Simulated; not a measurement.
Levels about the gap of amorphous silicon nitride (Si30N40) (70 atoms in a cell of 856 Å³, 2.72 g/cm³; zone centre alone, so wide bands show as single levels with stretches between that a denser mesh fills), at the geometry that PBE relaxed, where it gives 2.6 GPa on a denser mesh. The participation number counts the atoms over which a state spreads; weights are charges in smoothed Voronoi cells. The levels come from a single point, so bond lengths are those of that geometry. Method of the levels: PBE. Sampling: the zone centre alone; Fermi-Dirac width 0.02 eV; no spin polarisation. At PBE the levels at both edges of the gap are localised (band-tail or defect states), and the nearest spread-out levels lie 3.6 eV apart at the zone centre.

Preparation: random packing, a CHGNet melt and quench, and a DFT relaxation. N atoms were pushed apart under 1.9 Å during the dynamics, to hinder bonds among them. It is a model cell: composition and starting density were chosen by hand, and all elements were melted together. No dispersion term was used. Its density started from a set value of 2.72 and ended at 2.72 g/cm³. The quench (nominally 1300 K/ps over its main leg) was far faster than any real one, so the model tends to hold more defects than a real film. Values belong to this one cell and scatter from quench to quench. The volume was held where the preparation left it, at a PBE pressure of 2.6 GPa. Stress components on the final sampling reach 5.9 GPa. The cell is metastable: after charging and discharging, a neutral geometry 0.73 eV lower was met.

```
E - E(highest filled), eV  filling  participation number        largest on  weight N  weight Si
-------------------------  -------  --------------------  ----------------  --------  ---------
-0.64                       filled                  10.8   N, 2 neighbours      0.89       0.11
-0.57                       filled                   6.3   N, 3 neighbours      0.89       0.11
-0.50                       filled                  10.6   N, 2 neighbours      0.88       0.12
-0.32                       filled                   6.4   N, 3 neighbours      0.89       0.11
-0.17                       filled                   3.9   N, 2 neighbours      0.88       0.12
-0.09                       filled                   8.8   N, 3 neighbours      0.87       0.13
0.00                        filled                   5.2   N, 2 neighbours      0.88       0.12
1.77                         empty                   6.6  Si, 3 neighbours      0.46       0.54
2.19                         empty                   7.4  Si, 3 neighbours      0.43       0.57
2.88                         empty                  26.6  Si, 3 neighbours      0.50       0.50
3.21                         empty                  15.2  Si, 4 neighbours      0.43       0.57
3.36                         empty                  22.0  Si, 3 neighbours      0.48       0.52
3.44                         empty                  18.3  Si, 4 neighbours      0.46       0.54
3.61                         empty                  35.2  Si, 4 neighbours      0.48       0.52
```

Most localised among these is the filled level at -0.17 eV, on a N atom, which has 2 neighbours (Si 1.60 Å, Si 1.62 Å).
